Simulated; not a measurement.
## SiC under load (space group F-43m): band-edge transport data

Here is the system:

```xyz
2
Lattice="0.0000 2.1628 2.1628 2.1628 0.0000 2.1628 2.1628 2.1628 0.0000" Properties=species:S:1:pos:R:3 pbc="T T T"
Si     0.0000     0.0000     0.0000
C      1.0814     1.0814     1.0814
```

All values below come from PBE with spin-orbit coupling, rigid bands (plane waves, PAW). Condition of this run: hydrostatic pressure of 5 GPa (compression positive) (the target of the relaxation). How the cell was made: cell and atoms relaxed with PBEsol, then loaded as said.

```yaml
band_gap: 1.34 eV
electron conductivity mass (300 K, dilute): 0.30 mₑ
hole conductivity mass (300 K, dilute): 0.71 mₑ
effective density of states N_c (300 K): 1.5e19 cm⁻³
effective density of states N_v (300 K): 1.5e20 cm⁻³
density_of_states_mass_electrons: 0.70 mₑ
density_of_states_mass_holes: 3.2 mₑ
Seebeck coefficient, n-type 1e19 cm⁻³, 300 K: -249 μV/K
best n-type power factor at 300 K for τ = 10 fs (best axis; densities from 1e16 to 1e21 cm⁻³ tried, whether or not they can be reached): 7.6 μW/(cm·K²) at 3e19 cm⁻³
Seebeck coefficient, p-type 1e19 cm⁻³, 300 K: 447 μV/K
best p-type power factor at 300 K for τ = 10 fs (best axis; densities from 1e16 to 1e21 cm⁻³ tried, whether or not they can be reached): 32 μW/(cm·K²) at 3e20 cm⁻³
```

Rigid bands; masses and Seebeck coefficients take one relaxation time τ for all states and one kind of carrier; polarons and phonon drag are left out. Geometry: cell and atoms relaxed with PBEsol.
